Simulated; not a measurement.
The complex Ag vacancy + Pd on the Ag site in fcc Ag (the Ag site; Ag 2.93 Å away) and its isolated parts, neutral cells.

Method: PBE, PAW (plane waves to 420 eV). Cell and caveats: 32-site cell; 6×6×6 shifted k-points; energies good to tenths of an eV; the relaxation kept the symmetry of the starting site.

| defect | charge | E_f, elements as references (eV) |
|---|---|---|
| Ag vacancy | 0 | 0.82 |
| Pd on the Ag site | 0 | -0.22 |

**Question.** Is the complex bound, and by how much?

**Answer.** The complex has E_f = 0.68 eV: 0.82 + -0.22 − (0.68) = -0.08 eV, within the error of this cell, so no clear binding.
